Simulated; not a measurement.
# Converging the k-point mesh: LiHF2 (R3m, 4 atoms in the cell)

```
CELL_PARAMETERS angstrom
      1.46258     0.84442     4.35359
     -1.46258     0.84442     4.35359
      0.00000    -1.68885     4.35359
ATOMIC_POSITIONS crystal
  Li 0.00383 0.00383 0.00383
  H  0.50000 0.50000 0.50000
  F  0.41331 0.41331 0.41331
  F  0.58669 0.58669 0.58669
```

Method: PBEsol, default PAW files made with PBE (plane waves).

Base settings: basis.ecutwfc = 420 eV; kpoints.mp_grid.grid = 10 10 10; hamiltonian.xc = pbesol; hamiltonian.pseudopotentials = {kind: paw} (the program's default PAW files); scf.occupations.method = fixed.

The second cell is the first with its lattice scaled by 0.98.

Only quantities that move along the ladder and can be compared are tabulated.

The count of work is k-points × plane waves × bands × iterations; it is no time. 

The starting cell comes from a database of computed structures (which also holds hypothetical and non-ambient phases and stackings), without a prior relaxation at this level. Its lattice was rescaled by up to half a per cent. One atom was moved a little off its site on purpose. The program's pressure includes its estimate of the finite-basis (Pulay) stress.

Steps (kpoints.mp_grid.grid): 2 2 2; 3 3 3; 4 4 4; 5 5 5; 6 6 6; 7 7 7; 8 8 8; 9 9 9; 10 10 10; 11 11 11; 13 13 13; 14 14 14; 15 15 15; 17 17 17; 19 19 19; 21 21 21; 23 23 23; 26 26 26; 28 28 28.

What is the coarsest kpoints.mp_grid.grid that holds the forces within 0.02 eV/Å of the last step, with all finer ones?

3 3 3, at 0.0029 of the last step's count of work; the step before is off by 0.082 eV/Å.

What is the coarsest kpoints.mp_grid.grid that holds the free energy within 5 meV/atom of the last step, with all finer ones?

3 3 3, at 0.0029 of the last step's count of work; the step before is off by 51 meV/atom.

```tsv
kpoints.mp_grid.grid	free energy less the last step's (meV/atom)	energy of the compressed cell less the first (meV/atom)	pressure (GPa)	largest difference of a force vector from the last step's (eV/Å)	gap on the mesh (eV)	count of work / last
2 2 2	51.20	23.47	5.01	0.082	8.265	0.0020
3 3 3	2.51	17.64	3.08	0.005	8.345	0.0029
4 4 4	0.13	17.12	2.94	0.000	8.316	0.0064
5 5 5	0.00	17.05	2.97	0.000	8.328	0.0093
6 6 6	-0.02	16.97	2.97	0.000	8.316	0.016
7 7 7	-0.02	16.94	2.96	0.000	8.322	0.022
8 8 8	0.02	16.92	2.96	0.000	8.316	0.032
9 9 9	0.01	16.93	2.95	0.000	8.320	0.042
10 10 10	0.02	16.92	2.95	0.000	8.316	0.057
11 11 11	-0.01	16.93	2.96	0.000	8.319	0.071
13 13 13	-0.01	16.94	2.96	0.000	8.318	0.11
14 14 14	0.00	16.95	2.96	0.000	8.316	0.14
15 15 15	0.00	16.94	2.96	0.000	8.318	0.17
17 17 17	0.01	16.92	2.96	0.000	8.317	0.24
19 19 19	0.00	16.93	2.96	0.000	8.317	0.33
21 21 21	-0.01	16.93	2.96	0.000	8.317	0.44
23 23 23	-0.01	16.94	2.96	0.000	8.317	0.57
26 26 26	0.00	16.93	2.96	0.000	8.316	0.81
28 28 28	0.00	16.93	2.96	0.000	8.316	1.0
```

The energy difference between the two cells stays within 1 meV/atom of the last step's from 3 3 3 on, the total only from 4 4 4 on: much of the error is common to both cells and cancels.

The gap on the mesh jumps up and down from mesh to mesh; it is no smooth measure of convergence.

Keys are those of the program.
